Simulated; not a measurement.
A stack in vacuum: Pt-slab (√3×√3; a thin slab of close-packed Pt planes parallel to the sheet, with 12 Pt atoms in the stack's cell) on hBN (2×2), twisted by 30.0° (the planes next to the gap being B/N below and Pt above; layers strained to one cell); the local minimum reached from a spacing of 3.1 Å, and another start can end elsewhere.

Level of theory: PBE+D3(BJ) (plane waves to 420 eV, PAW). No spin–orbit coupling. Its k-point mesh 9×9×1, Fermi–Dirac width 0.05 eV. A dipole correction is on.

Q: Predict its spacing, binding and band alignment.

A: 
| Property | Result |
|---|---|
| gap between facing atomic planes | 3.15 Å |
| step of the vacuum level across the stack (top less bottom) | +0.88 eV |
| in-plane strain of Pt-slab against the same thin slab relaxed alone | +7.0 % |
| interaction energy of the frozen layers | -34.5 meV/Å² |
| interaction energy without the D3 term at this geometry | +4.8 meV/Å² |
| work functions of the lower and upper faces | 4.68 and 5.57 eV |
| electron and hole barriers of hBN, by shifting the isolated sheet's edges rigidly with the potential inside it | 3.44 and 1.24 eV |
| work function of the Pt-slab face without hBN, the slab frozen and strained as in the stack | 5.56 eV |
| electron barrier by the Schottky–Mott rule, from the layers frozen as in the stack | 4.48 eV |
